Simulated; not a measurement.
The reference is CdTe in the rock salt structure (space group Fm-3m, No. 225; a = 5.9991 Å).

Structures relaxed with PBEsol, no SOC.

Base:

Simulated powder pattern, Mo Kα, λ = 0.71073 Å (kinematic, ideal powder, no thermal factors, no anomalous dispersion; the 14 strongest lines at most, above 2 %, up to 2θ = 40°):

```
2θ (°)  I/Imax (%)    hkl
------  ----------  -----
13.61          100  (200)
19.29           80  (220)
23.68           30  (222)
27.41           14  (400)
30.72           40  (420)
33.74           29  (422)
39.16          8.9  (440)
```

Now apply this change: a hydrostatic pressure of 7.5 GPa.

### Question
How do the reflections move or split?

### Answer

Simulated powder pattern, Mo Kα, λ = 0.71073 Å (kinematic, ideal powder, no thermal factors, no anomalous dispersion; the 14 strongest lines at most, above 2 %, up to 2θ = 40°):

| 2θ (°) | d (Å) | I/Imax (%) | hkl |
|---|---|---|---|
| 14.09 | 2.897 | 100 | (200) |
| 19.98 | 2.049 | 79 | (220) |
| 24.53 | 1.673 | 29 | (222) |
| 28.40 | 1.449 | 14 | (400) |
| 31.84 | 1.296 | 39 | (420) |
| 34.97 | 1.183 | 29 | (422) |

The indices refer to the base's conventional cell; one index is shown for lines that coincide.

Load acts through the strain it causes; cell and atoms are relaxed under it. No phonon test of stability was made. No other phases were tried under pressure. The final runs are not spin-polarised. This is not the structure that CdTe has at room temperature and ambient pressure.
